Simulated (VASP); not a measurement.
## PbTe: energy against volume

PbTe (rock salt, Fm-3m, 32.510 Å³/atom and stress up to 0.03 GPa in the relaxed cell, cube axes along x, y and z) under an equal strain ε along all three axes. LDA in VASP (plane waves, PAW), 480 eV, 8×8×8 Γ-centred mesh, Gaussian smearing 0.05 eV; ions are relaxed, or left where forces stay under 0.02 eV/Å, within the symmetry of each cell.

Here V stands for volume and E for E less E0.

```
volume (Å³/atom)  E less E0 (meV/atom)  pressure (GPa)
----------------  --------------------  --------------
29.671                               ?               ?
30.598                           19.98            3.44
31.069                           11.19            2.49
31.545                            5.01            1.61
32.025                            1.33            0.79
32.510                            0.00            0.03
33.000                            0.91           -0.68
33.495                            3.94           -1.34
33.995                            8.98           -1.95
34.500                           15.93           -2.52
```

Fit E of the 9 rows that show it with the third-order Birch-Murnaghan form, a cubic in V^(-2/3). With u = V^(-2/3) - 0.0982, the rows have u = 0.0040205, 0.0029848, 0.0019643, 0.0009609, -0.0000278, -0.0010020, -0.0019620, -0.0029080, -0.0038401. Least squares gives E = 0.008 + 258.8·u + 1158903·u² + 3070656·u³. Residuals (row less fit): -0.001, 0.003, -0.001, 0.001, -0.002, 0.001, 0.002, 0.000, 0.000; standard error 0.002 (degrees of freedom: 5). Its minimum lies at u = -0.0001117, so V0 = (0.0980883)^(-3/2) = 32.55. There d²E/du² = 2316000 and d³E/du³ = 1.842e7, so B0 = (4/9) × 32.55^(-7/3) × 2316000 × 0.160218 = 48.7 GPa (the last factor turns the table's units into GPa).

Question: Estimate the missing E (V = 29.671); what did the run itself give?

Answer: u = 0.0061386, so E = 0.008 + 258.8 × 0.0061386 + 1158903 × 0.0061386² + 3070656 × 0.0061386³ = 45.977 meV/atom. The calculation gives 46.02 meV/atom, 0.043 meV/atom above the prediction (0.1 % of the range of E in the table). The row lies outside the fitted rows, so this is an extrapolation. The scatter of the fitted rows lies at the last printed digit.

Spin-orbit coupling is left out, which can shift these values for the heavy elements here. Other structures, which can take over under pressure, weren't tried. The same form fitted to the pressure column gives B0' = 4.5. Rows are the converged runs of the series near zero and its far end; series whose fitted rows scatter by over a few per cent of the range, as at a crossing or softening among them, aren't shown in this form.
